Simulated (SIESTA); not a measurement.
```yaml
crystal:
  lattice:
    - [3.76805, 0.00000, 0.00000]
    - [-3.28360, 3.73678, 0.00000]
    - [0.00000, 0.00000, 23.94899]
  atoms:
    - { symbol: Ca, position: [0.89656, 0.94828, 0.29229] }
    - { symbol: Ca, position: [0.89656, 0.44828, 0.39614] }
    - { symbol: Ca, position: [0.89656, 0.94828, 0.50000] }
    - { symbol: Ca, position: [0.89656, 0.44828, 0.60385] }
    - { symbol: Ca, position: [0.89656, 0.94828, 0.70771] }
    - { symbol: H, position: [0.72012, 0.36006, 0.29229] }
    - { symbol: H, position: [0.72012, 0.86006, 0.39614] }
    - { symbol: H, position: [0.72012, 0.36006, 0.50000] }
    - { symbol: H, position: [0.72012, 0.86006, 0.60385] }
    - { symbol: H, position: [0.72012, 0.36006, 0.70771] }
    - { symbol: N, position: [0.08330, 0.54165, 0.29229] }
    - { symbol: N, position: [0.08330, 0.04165, 0.39614] }
    - { symbol: N, position: [0.08330, 0.54165, 0.50000] }
    - { symbol: N, position: [0.08330, 0.04165, 0.60385] }
    - { symbol: N, position: [0.08330, 0.54165, 0.70771] }
```

Method: SIESTA 5.4.2 with LDA PW92, numerical atomic orbitals DZP, PseudoDojo LDA standard norm-conserving potentials (rewritten from UPF to PSML).

The set-up and first iterations of a SIESTA log for a (110) slab of CaHN (cut from a parent of space group no. 107; 15 atoms in the cell):

```
reinit: Reading from file input.fdf

reinit: System Name: CaHN
reinit: System Label: siesta

coor:   Atomic-coordinates input format  =     Cartesian coordinates
coor:                                          (in units of alat)

siesta: Atomic coordinates (Bohr) and species
siesta:      0.49986   6.69627  13.22809  1        1
siesta:      3.60241   3.16553  17.92821  1        2
siesta:      0.49986   6.69627  22.62852  1        3
siesta:      3.60241   3.16553  27.32864  1        4
siesta:      0.49986   6.69627  32.02894  1        5
siesta:      2.89347   2.54256  13.22809  2        6
siesta:     -0.20908   6.07331  17.92821  2        7
siesta:      2.89347   2.54256  22.62852  2        8
siesta:     -0.20908   6.07331  27.32864  2        9
siesta:      2.89347   2.54256  32.02894  2       10
siesta:     -2.76785   3.82486  13.22809  3       11
siesta:      0.33470   0.29411  17.92821  3       12
   [... lines left out ...]
diag: Use parallel 2D distribution                  =   F
diag: Parallel block-size                           = 64
diag: Parallel distribution                         =     1 x     1
diag: Used triangular part                          = Lower
diag: Absolute tolerance                            =  0.100E-15
diag: Orthogonalization factor                      =  0.100E-05
diag: Memory factor                                 =  1.0000

superc: Internal auxiliary supercell:     7 x     5 x     1  =      35
superc: Number of atoms, orbitals, and projectors:    525   4725   5425

                        Begin CG opt. move =      0

superc: Internal auxiliary supercell:     7 x     5 x     1  =      35
superc: Number of atoms, orbitals, and projectors:    525   4725   5425

outcell: Unit cell vectors (Ang):
        3.768053    0.000000    0.000000
       -3.283600    3.736780    0.000000
        0.000000    0.000000   23.948989

outcell: Cell vector modules (Ang)   :    3.768053    4.974490   23.948989
outcell: Cell angles (23,13,12) (deg):     90.0000     90.0000    131.3066
outcell: Cell volume (Ang**3)        :    337.2110
new_DM -- step:     1
Initializing Density Matrix...

Attempting to read DM from file... Failed...
DM filled with atomic data:

InitMesh: MESH = 48 x 54 x 324 = 839808
InitMesh: Mesh cutoff (required, used) =   400.000   477.809 Ry

stepf: Fermi-Dirac step function
        iscf     Eharris(eV)        E_KS(eV)     FreeEng(eV)     dDmax    Ef(eV) dHmax(eV)
   scf:    1    -6659.997750    -6728.313683    -6728.313683  1.697481 -6.570470 14.092195
   scf:    2    -6756.706434    -6744.943000    -6744.943000  0.283373 -5.419317  6.277767
   scf:    3    -6748.227856    -6748.186598    -6748.186598  0.286182 -4.298305  1.221793
   scf:    4    -6748.427470    -6748.344582    -6748.344582  0.036064 -4.434996  0.672443
   scf:    5    -6748.449627    -6748.402796    -6748.402796  0.052986 -4.342153  0.114849
   scf:    6    -6748.406756    -6748.405035    -6748.405036  0.011614 -4.333816  0.041857
   scf:    7    -6748.404068    -6748.404954    -6748.404954  0.007790 -4.346704  0.102829
   scf:    8    -6748.405648    -6748.405552    -6748.405553  0.003855 -4.334239  0.015051
   scf:    9    -6748.405610    -6748.405585    -6748.405585  0.001966 -4.336995  0.001819
```

The atoms are relaxed by conjugate gradients in a fixed cell, with at most 40 steps and a force tolerance of 0.02 eV/Å.

Task: How does the run end?

Result: The relaxation ended unconverged: it used up its 40 steps with a largest force of 0.54 eV/Å left, though the SCF cycles themselves converged. It gives no final result for the task that was set. The log goes on:

```
   scf:   10    -6748.405591    -6748.405588    -6748.405588  0.000626 -4.337348  0.001230
   scf:   11    -6748.405589    -6748.405589    -6748.405589  0.000226 -4.337664  0.000971
   scf:   12    -6748.405589    -6748.405589    -6748.405589  0.000126 -4.337891  0.000758
   scf:   13    -6748.405589    -6748.405589    -6748.405589  0.000076 -4.338012  0.000587
SCF Convergence by DM+H criterion
max |DM_out - DM_in|         :     0.0000756633
max |H_out - H_in|      (eV) :     0.0005867559
SCF cycle converged after 13 iterations

Using DM_out to compute the final energy and forces

siesta: E_KS(eV) =            -6748.4056

siesta: E_KS - E_eggbox =     -6748.4056

siesta: Atomic forces (eV/Ang):
     1    0.198587    0.173998   -0.247621
     2    0.444475    0.390261    0.021365
     3    0.440995    0.387030   -0.000405
     4    0.444472    0.390269   -0.020546
     5    0.198607    0.174016    0.247210
     6   -0.655500   -0.575852   -0.301154
     7   -0.742415   -0.652685   -0.003236
     8   -0.730510   -0.641921   -0.000059
     9   -0.742412   -0.652685    0.003343
    10   -0.655489   -0.575843    0.301098
    11    0.474664    0.418758    0.335428
    12    0.275009    0.242806   -0.036501
    13    0.288336    0.254850   -0.000231
    14    0.274999    0.242808    0.036940
   [... lines left out ...]
outcell: Cell volume (Ang**3)        :    337.2110
        iscf     Eharris(eV)        E_KS(eV)     FreeEng(eV)     dDmax    Ef(eV) dHmax(eV)
siesta: FreeEng =     -6749.545545
   [... lines left out ...]
siesta:     0.000000   -0.000000   -0.001971

siesta: Cell volume =        337.210988 Ang**3

siesta: Pressure (static):
siesta:                Solid            Molecule  Units
siesta:           0.00000638          0.00001641  Ry/Bohr**3
siesta:           0.00058563          0.00150640  eV/Ang**3
siesta:           0.93828575          2.41351210  kBar

siesta: Electric dipole (a.u.)  =   -0.000000   -0.000000   -0.000031
siesta: Electric dipole (Debye) =   -0.000000   -0.000000   -0.000079
```

The starting cell comes from a database of computed structures (which also holds hypothetical and non-ambient phases and stackings), without a prior relaxation at this level. The slab is cut from that crystal, and its faces start unrelaxed. Its lattice was rescaled by up to half a per cent. Values carry the incompleteness of an atom-centred basis.

The run was DFT, LDA PW92, numerical atomic orbitals DZP, PseudoDojo LDA standard norm-conserving potentials (rewritten from UPF to PSML). Main settings of its input:

| key | value |
|---|---|
| XC.functional | LDA |
| XC.authors | PW92 |
| potentials | PseudoDojo LDA standard |
| PAO.BasisSize | DZP |
| PAO.EnergyShift | 0.01 Ry |
| MeshCutoff | 400 Ry |
| kgrid.MonkhorstPack | 4 4 1 |
| OccupationFunction | FD |
| ElectronicTemperature | 50 meV |
| MaxSCFIterations | 150 |
| SCF.Mixer.Method | Broyden |
| SCF.Mixer.Weight | 0.2 |
